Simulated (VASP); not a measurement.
# BaF2: energy against strain

BaF2 (fluorite, Fm-3m, 19.634 Å³/atom and stress up to 0.01 GPa in the relaxed cell, cube axes along x, y and z) under an equal strain ε along x and y, with z held. PBEsol in VASP (plane waves, PAW), 600 eV, 8×8×8 Γ-centred mesh, Gaussian smearing 0.05 eV; ions are relaxed, or left where forces stay under 0.02 eV/Å, within the symmetry of each cell.

Here s stands for strain and y for E less E0.

```
strain (%)  E less E0 (meV/atom)
----------  --------------------
-3.00                          ?
-1.50                       5.00
-1.00                       2.42
-0.50                       0.76
0.00                        0.00
0.50                        0.08
1.00                        1.00
1.50                        2.71
```

Question: Fit y against s with a parabola, and predict the withheld value at s = -3.00.

Answer: Least squares gives y = -0.006 - 0.7421·s + 1.7157·s². Residuals (row less fit): 0.033, -0.032, -0.034, 0.006, 0.028, 0.032, -0.031; standard error 0.039 (degrees of freedom: 4). The linear term is mostly numerical, not a property of BaF2: the computed stress vanishes at s = 0, yet the energies at fixed cutoff have their minimum at a slightly positive strain, most likely from the finite plane-wave basis (Pulay stress). This tilt is in every row, the withheld one too, and the fit absorbs it without a change to the quadratic coefficient. Twice the quadratic coefficient over the volume, 2 × 1.7157 meV × 10⁴ × 0.1602 / 19.634 Å³, is the elastic constants 2(C11 + C12) = 280 ± 3 GPa (± standard error of the fit, which holds the terms cut off). At the withheld row, y = -0.006 - 0.7421 × (-3.0) + 1.7157 × (-3.0)² = 17.662 meV/atom. The calculation gives 18.59 meV/atom, 0.928 meV/atom above the prediction (5.0 % of the range of y in the table). The row lies outside the fitted rows, so this is an extrapolation. From the scatter of the fitted rows alone, a prediction at this place has a standard error of 0.149 meV/atom, so the miss is 6.2 times that.

A polynomial of degree 3 through the 12 other runs of the series gives 18.58 there, so most of the miss is curvature that the fit leaves out. Rows are the converged runs of the series near zero and its far end, less any whose ions stayed unrelaxed beside relaxed ones; series whose fitted rows scatter by over a few per cent of the range, as at a crossing or softening among them, aren't shown in this form. Most that stay on the fit to the last digits aren't either.
